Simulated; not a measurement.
Consider the following.

```yaml
crystal:
  lattice:
    - [3.86997, 0.00000, 0.00000]
    - [-1.93499, 3.35150, 0.00000]
    - [1.93499, -1.11717, 3.15982]
  atoms:
    - { symbol: Al, position: [0.00000, 0.00000, 0.00000] }
    - { symbol: P, position: [0.75000, 0.25000, 0.75000] }
```

Space group of this cell: F-43m, zinc blende. The cell is taken as given.

Computed with PBEsol (plane waves, PAW).

The current runs along the normal of the first two printed vectors; no spin-orbit coupling. Scaled by the factor s: both lengths across the current (ions clamped). Meshes 10×10×10 and 12×12 across the current in all rows.

```tsv
s	mean pressure (GPa)	band gap (eV)
0.98	3.7	1.34
1.00	-0.1	1.46
1.02	-3.2	?
```

Problem. Take the slope of the band gap against ln s from the two given rows, extrapolate to s = 1.02, and say what the run there gives.

Solution. Slope = (1.34 − 1.46) / ln 0.98 = 5.94 eV. The line gives 1.46 + (5.94) × ln 1.02 = 1.58 eV. The run gives 1.48 eV, 0.10 eV under the line, 83 % of the predicted step.
